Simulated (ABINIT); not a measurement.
Troubleshooting ABINIT: a failed run on As2Pt (Pa-3, 12 atoms in the cell). The aim is a self-consistent single point with DFT, PBE, plane waves, PAW (JTH v2.0 PBE PAW).

Cell that was meant: a = 6.0084 Å, b = 6.0084 Å, c = 6.0084 Å, α = 90.00°, β = 90.00°, γ = 90.00°.

Part of the input:

```
ixc 11
occopt 3
tsmear 0.00367493
nband 80
kptopt 1
ngkpt 3 3 3
nshiftk 1
```

Output, abridged:

```
  -0.00000   0.00000   0.00001   0.04526  -0.00001  -0.00019  -0.75507   0.00019   0.00000  -0.00000  -0.00000  -0.00000 ...
   0.00000  -0.00000   0.00001  -0.00001   0.04526  -0.00019   0.00019  -0.75507  -0.00000   0.00000   0.00000  -0.00000 ...
   [... lines left out ...]
   0.00010  -0.00023  -0.00000  -0.00000   0.00000   0.00000   0.00000   0.00000   0.00030  -0.24487  -0.00044  -0.00030 ...
  -0.00000  -0.00000   0.00000  -0.00000   0.00000  -0.00000   0.00000  -0.00000   0.00010  -0.00044  -0.24524  -0.00034 ...
  -0.00010   0.00023   0.00000  -0.00000  -0.00000  -0.00000   0.00000   0.00000  -0.00030  -0.00030  -0.00034  -0.24487 ...
   ...  only 12  components have been written...

 ITER STEP NUMBER     1
 vtorho: nnsclo_now = 2, note that nnsclo, dbl_nnsclo, istep= 0 0 1
 Calling pw_orthon to orthonormalize bands.
 Calling pw_orthon to orthonormalize bands.
 Calling pw_orthon to orthonormalize bands.
 Calling pw_orthon to orthonormalize bands.
 Calling pw_orthon to orthonormalize bands.
 Calling pw_orthon to orthonormalize bands.
 Calling pw_orthon to orthonormalize bands.
 Calling pw_orthon to orthonormalize bands.

 newocc:
  The calling routine gives nelect=   0.16000000D+03
  The lowest bound is  -0.11469478D+01, with nelect=  0.00000000D+00
  The highest bound is   0.15946483D+01, with nelect=  0.16000000D+03

--- !BUG
src_file: m_occ.F90
src_line: 643
mpi_rank: 0
message: |

     newocc:
      The calling routine gives nelect=   0.16000000D+03
      The lowest bound is  -0.11469478D+01, with nelect=  0.00000000D+00
      The highest bound is   0.15946483D+01, with nelect=  0.16000000D+03
...

  Action: contact ABINIT group (please attach the output of `abinit -b`)

 abinit_abort: decision taken to exit. Check above messages for more info
Abort(13) on node 0 (rank 0 in comm 0): application called MPI_Abort(MPI_COMM_WORLD, 13) - process 0

--- !BUG
src_file: m_occ.F90
src_line: 643
mpi_rank: 0
message: |

     newocc:
      The calling routine gives nelect=   0.16000000D+03
      The lowest bound is  -0.11469478D+01, with nelect=  0.00000000D+00
      The highest bound is   0.15946483D+01, with nelect=  0.16000000D+03
...

  Action: contact ABINIT group (please attach the output of `abinit -b`)
```

**Question.** Read the log: what does the program object to, and what is the fix?

**Answer.** The fault is too few bands; here the program stops on it instead of giving results. To fix it, raise the band count or leave it to the default. The program stopped during the first SCF iteration, when it set the occupations.

An input that runs soundly differs in these lines (not the only fix; some lines may just follow from the change or write a value another way):
```diff
-nband 80
+nband 99
```

With that input, the run converged in 25 iterations: free energy E − TS -27735.64 eV; Fermi level (on the code's own zero) 7.82 eV; pressure 3.97 GPa; largest force (vector length) 0.093 eV/Å (DFT, PBE, plane waves, PAW (JTH v2.0 PBE PAW)).

On the sound input: the starting cell comes from a database of computed structures (which also holds hypothetical and non-ambient phases and stackings), without a prior relaxation at this level. Spin polarisation is off. With a pressure of about 4 GPa the cell is away from its equilibrium volume at this level. If the crystal has no gap at this level, this mesh is coarse (it stands for a supercell whose shortest vector is 18 Å).
